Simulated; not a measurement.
For Y₂C (model structure, started from the CdI2 type, P-3m1, No. 164, 3 atoms in the cell), LDA (plane waves, PAW) gives:

- lattice constant a = 3.507 Å
- lattice parameter c = 6.134 Å
- bulk modulus B0 = 57.8 GPa
- cohesive energy = 6.57 eV/atom

**Question.** What does r²SCAN (PAW) give for the same quantities?

**Answer.** 
- lattice constant a: 3.598 Å (grows by 2.6 %)
- lattice parameter c: 6.245 Å (rises by 1.8 %)
- bulk modulus: 59.1 GPa (grows by 2.2 %)
- cohesive energy: 5.66 eV/atom (falls by 0.91 eV/atom)

Changes are worked out from the printed values.

Unless a cell is named, each level is at its own relaxed cell (LDA 21.78, r²SCAN 23.34 Å³/atom).

Caveats: the bulk modulus is −V dP/dV from two relaxed cells at ±2 % in volume (LDA, r²SCAN). The program's density-functional and Hartree–Fock values are scalar-relativistic unless marked +SOC, with PAW data made under PBE.

A model structure was made by putting elements into a prototype or built by hand; it is no filed structure, need not be a known phase, and can be a saddle point held by its symmetry.
